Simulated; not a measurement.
Start from a 16-atom supercell of InCuS$_{2}$ in the chalcopyrite structure (space group I-42d, No. 122; a = 5.4832 Å, c = 11.0438 Å) at its relaxed geometry.

The values are results of Kohn–Sham DFT with the PBEsol functional, run with PAW and 420 eV plane waves, no SOC, not measurements.

One neutral defect a cell, atoms relaxed at fixed cell.

One change was made to it. Results:

```tsv
quantity	base	after
pressure	0.0 GPa	-4.9 GPa
largest displacement of a host atom from its site in the perfect cell	–	0.66 Å
```

Problem. Which of these changes matches the shifts?
(A) S on a In site (antisite), symmetric start
(B) B on a In site
(C) H interstitial (started 2.20 Å from the nearest host atom)

Solution. B, B on a In site. For comparison, the pressure in the other runs: S on a In site (antisite), symmetric start gives -0.6 GPa; H interstitial (started 2.20 Å from the nearest host atom) gives 0.6 GPa.

In so small a cell the defect repeats every few ångströms: this is an ordered compound, not a dilute defect. The mesh was chosen for an insulator and is coarse for the gapless case. Defects with a symmetric start kept the site's symmetry and may sit on a saddle; the others started slightly shaken. The final runs are not spin-polarised.
